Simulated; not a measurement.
Take CdSe in the zinc blende structure (space group F-43m, No. 216; a = 6.196 Å) as the base. Axes: x, y, z lie along the cube axes.

Calculations: PBE, PAW, 420 eV (without spin-orbit coupling).

Base values:

The pressure comes out as -0.01 GPa.

The change: tensile biaxial strain of 2.08 % in the plane normal to [111], as in epitaxy on a mismatched substrate; the out-of-plane cell vector and the atoms relax.

Problem. What happens to the pressure and ratio −ε⊥/ε∥?

Solution. The pressure (mean of the normal stresses, compression positive) shrinks by 1.04 GPa, from -0.01 GPa to -1.05 GPa; the ratio −ε⊥/ε∥ comes out as 0.81.

Whether these cells are dynamically stable was not tested.
